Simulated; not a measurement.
**MgSe, response to strain**

Base system: MgSe in the rock salt structure (space group Fm-3m, No. 225; a = 5.450 Å). Axes: x, y, z lie along the cube axes.

Strains are applied to the cell and any free atomic positions relax; under biaxial strain the out-of-plane vector relaxes too.

Calculations: unnamed code, PBEsol, PAW, cutoff 420 eV, spin-orbit coupling left out.

Notes on the quantities. energy relative to the base: free energy F.

```tsv
biaxial strain, plane normal [001], relaxed out of plane (%)	energy relative to the base (meV/atom)
0	0.0
0.5	0.4
1	1.7
1.5	3.8
2	?
2.5	10.2
3	14.4
```

Task: Fit ΔE = Aε² + Bε³ (ε in %) to the rows shown and predict the withheld row.

Result: Least squares on the printed values gives A = 1.77 and B = -0.058 meV/atom (largest residual 0.0 meV/atom); this predicts 6.6 meV/atom, and the run gives 6.6 meV/atom, in agreement.

No phonon test of stability was made.
